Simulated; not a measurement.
**alpha cristobalite (1 0 1) on corundum (0 0 1) (film strained to the substrate, faces as cut)**

A periodic stack without vacuum, alpha cristobalite (1 0 1) on corundum (0 0 1) (film strained to the substrate, faces as cut): substrate slab Al24O36, film Si12O24, surface cells [[-1, 1], [-1, -1]] and [[0, 1], [-1, 0]], film strained by -5.4 and -4.6 %, faces Al/Al and OSi/OSi as cut (like faces can put a slab off its formula).

The start was prepared with a machine-learned potential, and the result is one local minimum, with the in-plane cell held and forces under 0.04 eV/Å; the film can end far from its bulk form.

Level of theory: PBE (plane waves to 420 eV, PAW). Spin–orbit coupling is left out; the runs are not spin-polarised; PBE gaps are too small against experiment. Its k-point mesh 3×5×1, Fermi–Dirac width 0.05 eV.

- interface area = 40.1 Å²
- period = 27.63 Å
- gaps between the outermost planes at the two interfaces = 1.10 and 1.72 Å
- Al–O contacts across the interfaces within 1.22 times the sum of covalent radii = 4, mean 1.83 Å
- O–Si contacts across the interfaces within 1.22 times the sum of covalent radii = 1, mean 1.72 Å

```
CELL_PARAMETERS angstrom
      8.32295    -0.00401     0.31946
     -0.00240     4.80716     0.12407
      4.59373    -1.24924    27.80159
ATOMIC_POSITIONS crystal
  Al 0.50258 0.58910 0.10597
  Al 0.00528 0.08804 0.10356
  Al 0.38406 0.07395 0.04056
  Al 0.87808 0.59032 0.04128
  Al 0.67721 0.09238 0.09556
  Al 0.17684 0.58296 0.09482
  Al 0.29118 0.09513 0.17211
  Al 0.79194 0.59598 0.17172
  O  0.19427 0.24458 0.06361
  O  0.68791 0.75021 0.06675
  O  0.53201 0.26385 0.06528
  O  0.03362 0.76169 0.06485
  O  0.49051 0.93635 0.14424
  O  0.99171 0.43347 0.14276
  O  0.80019 0.94307 0.14332
  O  0.29890 0.44040 0.14374
  O  0.64166 0.40132 0.14375
  O  0.14201 0.90111 0.14332
  O  0.86934 0.24633 0.06402
  O  0.36866 0.74054 0.06645
  Al 0.22518 0.10629 0.26955
  Al 0.72430 0.60881 0.26988
  Al 0.61103 0.09775 0.19074
  Al 0.11341 0.59781 0.19001
  Al 0.40332 0.60452 0.25211
  Al 0.90524 0.10259 0.24885
  Al 0.51047 0.10862 0.33076
  Al 0.02506 0.61676 0.33110
  O  0.41042 0.25351 0.22333
  O  0.91045 0.75141 0.22218
  O  0.25494 0.79532 0.22297
  O  0.75629 0.29701 0.22263
  O  0.21810 0.45251 0.30177
  O  0.71580 0.96585 0.30123
  O  0.52600 0.45788 0.30333
  O  0.02072 0.95896 0.30136
  O  0.36830 0.91112 0.30147
  O  0.86953 0.43139 0.30319
  O  0.10390 0.25674 0.22267
  O  0.60426 0.75586 0.22317
  Al 0.43823 0.13682 0.42835
  Al 0.95806 0.63976 0.42941
  Al 0.33702 0.61811 0.35109
  Al 0.84028 0.12314 0.34420
  Al 0.12695 0.13306 0.42166
  Al 0.61786 0.62449 0.41779
  Al 0.23721 0.65758 0.49005
  Al 0.77802 0.14244 0.43843
  O  0.64787 0.27047 0.38726
  O  0.13301 0.77723 0.37939
  O  0.48724 0.82225 0.38126
  O  0.97170 0.31442 0.38298
  O  0.93956 0.97919 0.45843
  O  0.42826 0.48343 0.45421
  O  0.25807 0.98106 0.45959
  O  0.75770 0.49346 0.45881
  O  0.09959 0.46041 0.45871
  O  0.58050 0.98768 0.47067
  O  0.33013 0.27108 0.37950
  O  0.80966 0.82181 0.38761
  Si 0.86644 0.67107 0.55182
  Si 0.52401 0.89112 0.52993
  Si 0.37372 0.09894 0.62990
  Si 0.82690 0.41271 0.65088
  O  0.05088 0.74384 0.53984
  O  0.36756 0.40987 0.65339
  O  0.46708 0.12632 0.57340
  O  0.70500 0.81260 0.54252
  O  0.37352 0.68172 0.53482
  O  0.81303 0.45245 0.59427
  O  0.86629 0.08436 0.65417
  O  0.18833 0.98301 0.63419
  Si 0.46573 0.59834 0.68615
  Si 0.01759 0.92335 0.67115
  Si 0.95722 0.13826 0.78016
  Si 0.40298 0.49171 0.79614
  O  0.65254 0.49279 0.68496
  O  0.99022 0.46780 0.78825
  O  0.03039 0.03246 0.72502
  O  0.47081 0.90803 0.66326
  O  0.97157 0.59407 0.66782
  O  0.37308 0.57828 0.74274
  O  0.44667 0.16417 0.80030
  O  0.76249 0.08025 0.79366
  Si 0.05174 0.65055 0.83093
  Si 0.58260 0.98806 0.82184
  Si 0.60297 0.03683 0.93421
  Si 0.80672 0.61534 0.93534
  O  0.23562 0.56042 0.83556
  O  0.70212 0.32767 0.93692
  O  0.55848 0.01937 0.88031
  O  0.05301 0.97542 0.81615
  O  0.55739 0.66189 0.80933
  O  0.92634 0.62058 0.88220
  O  0.90351 0.64091 0.97823
  O  0.44753 0.01611 0.97706
```
